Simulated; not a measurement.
A structure of (Hf,Si)O2 alloy cell Hf13O32Si3 (polar orthorhombic (Pca2_1) start) off equilibrium:

```
CELL_PARAMETERS angstrom
      5.31564     0.00172     0.07444
      0.00139     9.85856     0.00314
      0.14185     0.00435    10.03571
ATOMIC_POSITIONS crystal
  Hf 0.54377 0.37250 0.12727
  Hf 0.50143 0.37198 0.62802
  Si 0.56963 0.88359 0.15015
  Hf 0.54886 0.87356 0.63850
  Hf 0.96963 0.37442 0.39019
  Hf 0.97097 0.35012 0.86638
  Hf 0.96802 0.88088 0.38737
  Si 0.89341 0.86010 0.90341
  Hf 0.44870 0.14857 0.38723
  Hf 0.47219 0.11343 0.90060
  Hf 0.47096 0.64946 0.36708
  Hf 0.46820 0.62846 0.88199
  Hf 0.03126 0.12875 0.13775
  Si 0.06616 0.08583 0.68066
  Hf 0.02424 0.63359 0.12688
  Hf 0.04833 0.63779 0.62886
  O  0.85806 0.47643 0.03641
  O  0.85108 0.47984 0.55926
  O  0.85283 0.96298 0.05964
  O  0.87973 0.98897 0.57597
  O  0.66002 0.49111 0.28602
  O  0.63987 0.45042 0.80773
  O  0.62807 0.97870 0.30204
  O  0.64334 0.95153 0.82498
  O  0.12608 0.04714 0.31782
  O  0.11076 0.98365 0.82128
  O  0.14097 0.55117 0.30711
  O  0.16889 0.50149 0.78223
  O  0.38057 0.01053 0.07680
  O  0.33998 0.03783 0.58253
  O  0.35116 0.53323 0.05501
  O  0.36452 0.53570 0.53706
  O  0.27937 0.27817 0.25313
  O  0.28454 0.22039 0.75429
  O  0.31990 0.78511 0.22338
  O  0.33744 0.73605 0.73092
  O  0.22143 0.25547 0.00457
  O  0.21084 0.27688 0.50754
  O  0.11743 0.75131 0.96672
  O  0.23117 0.78035 0.49221
  O  0.72447 0.22760 0.99994
  O  0.68786 0.25844 0.49157
  O  0.64130 0.76818 0.00722
  O  0.73243 0.74642 0.50350
  O  0.78016 0.24318 0.24995
  O  0.82979 0.19860 0.73957
  O  0.78935 0.76115 0.24306
  O  0.82085 0.73895 0.77022
```

These are PBE (plane waves to 420 eV, PAW) values and carry that method's errors. Scalar-relativistic, without spin–orbit coupling. Its k-point mesh 4×2×2, Fermi–Dirac width 0.01 eV.

Q: What forces act on the atoms (eV/Å, in the order given), and what is the pressure?

A: 
```json
[
 {"atom": "Hf1", "Fx": "0.152", "Fy": "0.047", "Fz": "0.041"},
 {"atom": "Hf2", "Fx": "0.071", "Fy": "-0.043", "Fz": "0.061"},
 {"atom": "Si3", "Fx": "0.024", "Fy": "-0.140", "Fz": "0.059"},
 {"atom": "Hf4", "Fx": "0.036", "Fy": "-0.037", "Fz": "-0.018"},
 {"atom": "Hf5", "Fx": "-0.143", "Fy": "0.080", "Fz": "-0.167"},
 {"atom": "Hf6", "Fx": "0.166", "Fy": "-0.211", "Fz": "-0.203"},
 {"atom": "Hf7", "Fx": "0.174", "Fy": "-0.110", "Fz": "-0.075"},
 {"atom": "Si8", "Fx": "-0.087", "Fy": "-0.238", "Fz": "0.134"},
 {"atom": "Hf9", "Fx": "0.176", "Fy": "0.163", "Fz": "0.061"},
 {"atom": "Hf10", "Fx": "0.246", "Fy": "0.097", "Fz": "-0.189"},
 {"atom": "Hf11", "Fx": "0.251", "Fy": "-0.081", "Fz": "-0.028"},
 {"atom": "Hf12", "Fx": "0.021", "Fy": "-0.100", "Fz": "-0.085"},
 {"atom": "Hf13", "Fx": "-0.040", "Fy": "0.199", "Fz": "-0.029"},
 {"atom": "Si14", "Fx": "-0.077", "Fy": "0.325", "Fz": "0.140"},
 {"atom": "Hf15", "Fx": "-0.139", "Fy": "-0.053", "Fz": "0.109"},
 {"atom": "Hf16", "Fx": "0.030", "Fy": "-0.028", "Fz": "-0.222"},
 {"atom": "O17", "Fx": "0.020", "Fy": "-0.037", "Fz": "-0.140"},
 {"atom": "O18", "Fx": "-0.120", "Fy": "0.029", "Fz": "-0.014"},
 {"atom": "O19", "Fx": "0.046", "Fy": "-0.032", "Fz": "-0.034"},
 {"atom": "O20", "Fx": "0.033", "Fy": "0.093", "Fz": "0.022"},
 {"atom": "O21", "Fx": "-0.044", "Fy": "-0.043", "Fz": "-0.036"},
 {"atom": "O22", "Fx": "0.000", "Fy": "0.040", "Fz": "-0.013"},
 {"atom": "O23", "Fx": "-0.033", "Fy": "-0.050", "Fz": "-0.160"},
 {"atom": "O24", "Fx": "0.060", "Fy": "-0.121", "Fz": "0.068"},
 {"atom": "O25", "Fx": "-0.061", "Fy": "-0.033", "Fz": "0.010"},
 {"atom": "O26", "Fx": "-0.043", "Fy": "0.146", "Fz": "-0.166"},
 {"atom": "O27", "Fx": "0.007", "Fy": "0.017", "Fz": "-0.018"},
 {"atom": "O28", "Fx": "0.044", "Fy": "0.134", "Fz": "-0.033"},
 {"atom": "O29", "Fx": "-0.091", "Fy": "-0.144", "Fz": "0.144"},
 {"atom": "O30", "Fx": "-0.107", "Fy": "-0.014", "Fz": "0.031"},
 {"atom": "O31", "Fx": "-0.081", "Fy": "0.030", "Fz": "-0.033"},
 {"atom": "O32", "Fx": "-0.022", "Fy": "0.044", "Fz": "-0.077"},
 {"atom": "O33", "Fx": "-0.070", "Fy": "0.026", "Fz": "0.046"},
 {"atom": "O34", "Fx": "-0.138", "Fy": "0.004", "Fz": "-0.019"},
 {"atom": "O35", "Fx": "-0.009", "Fy": "0.151", "Fz": "-0.146"},
 {"atom": "O36", "Fx": "-0.073", "Fy": "0.052", "Fz": "0.159"},
 {"atom": "O37", "Fx": "-0.070", "Fy": "0.033", "Fz": "0.004"},
 {"atom": "O38", "Fx": "-0.073", "Fy": "-0.196", "Fz": "0.265"},
 {"atom": "O39", "Fx": "0.163", "Fy": "0.199", "Fz": "-0.243"},
 {"atom": "O40", "Fx": "0.015", "Fy": "0.014", "Fz": "0.059"},
 {"atom": "O41", "Fx": "0.014", "Fy": "-0.071", "Fz": "0.046"},
 {"atom": "O42", "Fx": "0.073", "Fy": "-0.073", "Fz": "0.145"},
 {"atom": "O43", "Fx": "-0.062", "Fy": "0.076", "Fz": "0.175"},
 {"atom": "O44", "Fx": "-0.115", "Fy": "-0.105", "Fz": "0.097"},
 {"atom": "O45", "Fx": "0.010", "Fy": "-0.059", "Fz": "-0.050"},
 {"atom": "O46", "Fx": "0.007", "Fy": "-0.148", "Fz": "0.036"},
 {"atom": "O47", "Fx": "-0.178", "Fy": "0.071", "Fz": "0.012"},
 {"atom": "O48", "Fx": "0.039", "Fy": "0.102", "Fz": "0.274"}
]
```

Pressure: 2.18 GPa.
